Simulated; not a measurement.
Adsorption energy and surface dipole of F on the 1x1 (0001) surface of hexagonal WC (cut with top plane W), one in a 2x2 cell, started at the site 'over C at depth 1.4 Å', worked from the runs' numbers; total energies count from the potentials' own zero.

Host crystal: hexagonal WC, a metal or without a clear band gap (PBE).

These are r2SCAN, at the PBE geometry (plane waves to 500 eV, PAW) values and carry that method's errors.

Model: 29-atom slab, 8.4 Å thick at the start under the adsorbate (thin: gaps and levels are the slab's own), 6x6x1 mesh, Fermi-Dirac 0.1 eV, dipole correction, single point; on the structure that PBE left under its start's symmetry; no spin, no spin-orbit, no U, no dispersion correction. At the end it is bonded to 3 W. In PBE it is, or lies within 0.03 eV of, the lowest of the starts that converged; the order may differ at this level.

```json
[
 {"quantity": "slab with the adsorbate", "value": "-170178.724 eV"},
 {"quantity": "clean slab, same cell and mesh", "value": "-169367.658 eV"},
 {"quantity": "reference, ½ F2(g)", "value": "-806.853 eV"},
 {"quantity": "area of the cell", "value": "29.58 Å²"},
 {"quantity": "change of the step from the bottom to the top vacuum level", "value": "-0.556 eV"}
]
```

Q: What is the adsorption energy against this reference?

A: E(slab + adsorbate) − E(slab) − E(reference) = -4.21 eV, so in this state the adsorbate is more stable than in the reference, at a coverage of 3.38 a nm².

Q: What dipole does adsorption add to the slab along the outward normal (Helmholtz relation, ε₀ = 0.005526 e/(V·Å))?

A: p = −ε₀·A·ΔV = 0.091 e·Å = 0.44 D; its positive end points to the vacuum, which lowers the vacuum level.
